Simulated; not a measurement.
## A computed series for ZrO2: alloy series

Start from ZrO$_{2}$ in the fluorite structure (space group Fm-3m, No. 225; a = 5.116 Å).

The other end (x = 1) is HfO2 in the fluorite structure (space group Fm-3m, No. 225): 11.04 Å³/atom, gap 3.75 eV; this end may not be an ambient phase.

Hf replaces a fraction x of Zr; each row is one arrangement (x, atoms in the cell, starting space group or random), fully relaxed.

Levels (PAW): PBE (420 eV, without spin-orbit coupling); PBEsol (420 eV, without spin-orbit coupling).

The base cell above is that of PBE; each level relaxes its own structures.

| case | band gap, PBE | band gap, PBEsol |
|---|---|---|
| x(Hf) = 0.25, 12 atoms, I4/mmm | 3.35 eV | 3.35 eV |
| x(Hf) = 0.5, 12 atoms, I4_1/amd | 3.46 eV | 3.46 eV |
| x(Hf) = 0.667, 9 atoms, I4/mmm | 3.48 eV | 3.48 eV |
| x(Hf) = 0.75, 12 atoms, I4/mmm | 3.45 eV | 3.44 eV |

The two levels differ by at most about 0.02 eV. They put the cases in the same order.

Each cell is one ordered arrangement of few atoms, which overstates ordering effects compared with a random alloy. Spin-orbit coupling, missing from the scalar runs, can matter with Hf. Stability against distortions was not tested. This is not the structure that ZrO2 has at room temperature and ambient pressure. This is not the structure that HfO2 has at room temperature and ambient pressure.
